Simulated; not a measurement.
Take CdS in the zinc blende structure (space group F-43m, No. 216) as the base.

```
CELL_PARAMETERS angstrom
      0.00000     2.96355     2.96355
      2.96355     0.00000     2.96355
      2.96355     2.96355     0.00000
ATOMIC_POSITIONS crystal
  S  0.75000 0.75000 0.75000
  Cd 0.00000 0.00000 0.00000
```

Cartesian axes are those of the cell as printed.

All numbers come from an electronic-structure code, PBE, PAW, cutoff 420 eV, without spin-orbit coupling, earlier PAW set.

Free-standing slabs (2 atom(s) a layer) normal to [110] with 15 Å of vacuum; in-plane cell held at bulk.

One change was made to it. Results:

```tsv
quantity	base	after
band gap	1.04 eV	1.75 eV
gap character	–	direct at Γ
```

Which of these changes matches the shifts?
(A) 3 layers
(B) 2 layers
(C) 1 layer
(D) 7 layers

A, 3 layers. For comparison, the band gap in the other runs: 2 layers gives 2.09 eV; 7 layers gives 1.42 eV; 1 layer gives 1.97 eV.

Stability against distortions was not tested. Labels are those of the standard path for the cell's own space group.
